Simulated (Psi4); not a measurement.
Psi4 1.11, unrestricted WB97X/def2-tzvp: [NH]CCN, charge 0, multiplicity 2, 11 atoms. The geometry is a generated start, not checked to be a minimum at this level.

```json
{
  "task": "energy",
  "method": "wb97x",
  "basis": "def2-tzvp",
  "memory": "3 GB",
  "maxiter": "100",
  "keys_of_the_molecule_block": "symmetry c1",
  "scf_type": "df (default)",
  "e_convergence": "1e-06 (default)",
  "d_convergence": "1e-06 (default)",
  "dft_radial_points": "75 (default)",
  "dft_spherical_points": "302 (default)",
  "basis_functions": "166",
  "grid_points": "236224"
}
```

```xyz
11

N      2.0447    -0.3702    -0.4372
C      0.8718    -0.3623     0.3093
C     -0.4224     0.0744    -0.3950
N     -1.5222     0.0496     0.5531
H      1.9854     0.2583    -1.2403
H      1.0348     0.3182     1.1700
H      0.7445    -1.3522     0.7709
H     -0.6465    -0.6484    -1.1856
H     -0.2629     1.0595    -0.8687
H     -1.4175     0.7885     1.2423
H     -2.4097     0.1846     0.0812
```

Charge 0 and multiplicity 2 are set for this test and not shown to be the ground state.

With the defaults (damping_percentage = 0, diis = true, scf_initial_accelerator = adiis, guess = auto, which took SAD, level_shift = 0, level_shift_cutoff = 0.01, soscf = false, soscf_start_convergence = 0.01, diis_max_vecs = 10) it converges in 11 SCF iterations. One run each on 2 threads, with these changes:
- guess = sap
- damping_percentage = 60
- level_shift = 0.5, level_shift_cutoff = 0.001
- soscf = true, soscf_start_convergence = 0.1
- scf_initial_accelerator = ediis
- damping_percentage = 60, diis = false, scf_initial_accelerator = none
- guess = modhuckel
- scf_initial_accelerator = none
- diis_max_vecs = 3

Q: Which of these changes keep the SCF from converging, or lead it to another solution?

A: No convergence: damping_percentage = 60; damping_percentage = 60, diis = false, scf_initial_accelerator = none (the run ends without SCF convergence in 100 iterations). The rest reach the solution of the defaults.

```tsv
setting	SCF iterations	JK calls	end
soscf = true, soscf_start_convergence = 0.1	7	28	same solution
the defaults	11	12	same solution
scf_initial_accelerator = ediis	11	12	same solution
scf_initial_accelerator = none	11	12	same solution
level_shift = 0.5, level_shift_cutoff = 0.001	12	13	same solution
guess = sap	13	13	same solution
guess = modhuckel	13	31	same solution
diis_max_vecs = 3	17	18	same solution
damping_percentage = 60	100	101	no convergence
damping_percentage = 60, diis = false, scf_initial_accelerator = none	100	101	no convergence
```

An SOSCF iteration holds several JK calls; a Hückel guess adds calls on atoms.
